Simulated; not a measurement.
For Mg₂Sn (Fm-3m, relaxed from the fluorite type) at 450 K, quasi-harmonic lattice dynamics with PBEsol density-functional theory (plane waves, PAW) gives a volume expansion coefficient α_V = 58.33 × 10⁻⁶ K⁻¹, an isothermal bulk modulus B_T = 38.7 GPa, a molar volume V_m = 47.425 cm³/mol and C_V = 73.38 J/(mol K). Spin-orbit coupling is not included.

### Question
Work out the Grüneisen parameter, C_P and the adiabatic bulk modulus.

### Answer
γ = α_V B_T V_m / C_V = 1.46. C_P − C_V = α_V² B_T V_m T = 2.81 J/(mol K), so C_P = 76.19 J/(mol K). B_S = B_T C_P/C_V = B_T (1 + α_V γ T) = 40.1 GPa.

The PAW data sets were generated under PBE and serve the other functionals too.

The program is a quantum-chemistry and plane-wave code.
